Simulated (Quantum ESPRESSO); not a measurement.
A self-consistent single point of a sheet of TiS₂ (3 atoms in the cell) with Quantum ESPRESSO.

Method of the run: PBE, PseudoDojo standard norm-conserving (PBE) pseudopotentials (plane waves; Quantum ESPRESSO).

```yaml
crystal:
  lattice:
    - [3.42375, 0.00000, 0.00000]
    - [-1.71187, 2.96505, 0.00000]
    - [0.00000, 0.00000, 16.78371]
  atoms:
    - { symbol: Ti, position: [0.99754, 0.99573, 0.50225] }
    - { symbol: S, position: [0.33380, 0.66061, 0.58227] }
    - { symbol: S, position: [0.66866, 0.34366, 0.41548] }
```

Reference input (self-consistent single point, DFT, PBE, plane waves, PseudoDojo standard norm-conserving (PBE) pseudopotentials): ecutwfc = 85 Ry; occupations = smearing; smearing = gauss; degauss = 0.0099958 Ry; potentials = {Ti: Ti.upf, S: S.upf}; K_POINTS = automatic 8 8 1 0 0 0; conv_thr = 1e-09 Ry; mixing_beta = 0.3. This run's input differs from it in these lines:

```diff
@@ -29,3 +29,3 @@
 K_POINTS {automatic}
-8 8 1  0 0 0
+6 6 1  0 0 0
 CELL_PARAMETERS {angstrom}
```

Log, with long lists cut:

```
     Self-consistent Calculation

     iteration #  1     ecut=    85.00 Ry     beta= 0.30

     negative rho (up, down):  2.285E-08 0.000E+00

     total energy              =    -162.94749887 Ry
     estimated scf accuracy    <       0.27298922 Ry

     iteration #  2     ecut=    85.00 Ry     beta= 0.30

     negative rho (up, down):  1.046E-08 0.000E+00

     total energy              =    -162.97644660 Ry
     estimated scf accuracy    <       0.24542260 Ry

     iteration #  3     ecut=    85.00 Ry     beta= 0.30

     total energy              =    -162.99974362 Ry
     estimated scf accuracy    <       0.02991350 Ry

   [... 10 blocks of this kind left out ...]

     iteration # 14     ecut=    85.00 Ry     beta= 0.30

     total energy              =    -163.00821417 Ry
     estimated scf accuracy    <          1.5E-09 Ry

     iteration # 15     ecut=    85.00 Ry     beta= 0.30
     End of self-consistent calculation

     the Fermi energy is    -1.1729 ev

!    total energy              =    -163.00821417 Ry
     estimated scf accuracy    <          1.1E-10 Ry
     smearing contrib. (-TS)   =      -0.00063936 Ry
     internal energy E=F+TS    =    -163.00757481 Ry

     convergence has been achieved in  15 iterations

     Forces acting on atoms (cartesian axes, Ry/au):

     atom    1 type  1   force =     0.00089048   -0.00173093   -0.03013125
     atom    2 type  2   force =    -0.00335693    0.00651963    0.02366149
     atom    3 type  2   force =     0.00246645   -0.00478870    0.00646976

     Total force =     0.039952     Total SCF correction =     0.000037

          total   stress  (Ry/bohr**3)                   (kbar)     P=        3.32
   0.00000821   0.00000446  -0.00001331            1.21        0.66       -1.96
   0.00000446   0.00002294   0.00002586            0.66        3.37        3.80
  -0.00001331   0.00002586   0.00003662           -1.96        3.80        5.39

   JOB DONE.
```

The run converged in 15 iterations. Against the reference run the free energy goes up by 6.1 meV/atom and the largest force moves little (0.775 to 0.776 eV/Å).

The starting cell was generated: these elements placed on a structure prototype, without a prior relaxation; it need not be a known phase or ordering of this composition. Its atoms were displaced at random. Spin polarisation is off, so a magnetic state, if there is one, cannot be reached.

Cost on one core of a shared machine: roughly 2 min.
